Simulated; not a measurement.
Take MnPd (space group P4/mmm, No. 123; ferromagnetic; relaxed with 0.1 eV smearing) as the base.

```
MnPd
1.0
    2.93504     0.00000     0.00000
    0.00000     2.93504     0.00000
    0.00000     0.00000     3.34614
Mn Pd
1 1
Direct
  0.00000   0.00000   0.00000
  0.50000   0.50000   0.50000
```

Cartesian axes are those of the cell as printed.

Method: PBEsol, no spin-orbit coupling.

Perturbation: an isotropic linear strain of +1.61 %; the atoms relax in the strained cell.

Problem. Predict the stress tensor and what it implies for the stiffness.

Solution. Stress of the strained cell less that of the base (GPa, compression positive):
```
   -6.5     0.0     0.0
    0.0    -6.5     0.0
    0.0     0.0    -6.8
```

Then B = −ΔP/(ΔV/V₀) with ΔV/V₀ = 0.0491 gives secant stiffness values (nonlinear terms included at this strain): B (at held cell shape, above the free-shape value) ≈ 134 GPa.

As a check, the harmonic strain energy −½ V₀ Δσ:ε is 14 meV/atom; the computed energy rise is 15 meV/atom.

Other magnetic orders, which the real material may have, were not ruled out. Whether these cells are dynamically stable was not tested.
